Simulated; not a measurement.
```
C
1.0
    2.52050     0.00000     0.00000
   -1.26025     2.18282     0.00000
    0.00000     0.00000    12.42887
C
12
Direct
  0.00000   0.00000   0.99936
  0.00000   0.00000   0.12564
  0.66667   0.33333   0.16741
  0.66667   0.33333   0.29173
  0.33333   0.66667   0.33327
  0.33333   0.66667   0.45759
  0.00000   0.00000   0.49936
  0.00000   0.00000   0.62564
  0.33333   0.66667   0.66741
  0.33333   0.66667   0.79173
  0.66667   0.33333   0.83327
  0.66667   0.33333   0.95759
```

Computed with PBE (plane waves to 420 eV, PAW). Spin–orbit coupling is left out; PBE gaps are too small against experiment. Its k-point mesh 9×9×2, Fermi–Dirac width 0.01 eV.

Problem. Which polytype is this, and how does it compare with the cubic form?

Solution. C 6H (hcchcc), stacking ACBABC, hexagonality 33 %, space group P6_3/mmc (a stacking that need not occur in nature); +5.9 meV/atom against 3C, layer spacing over a = 0.8219 (ideal 0.8165), PBE gap 4.42 eV.
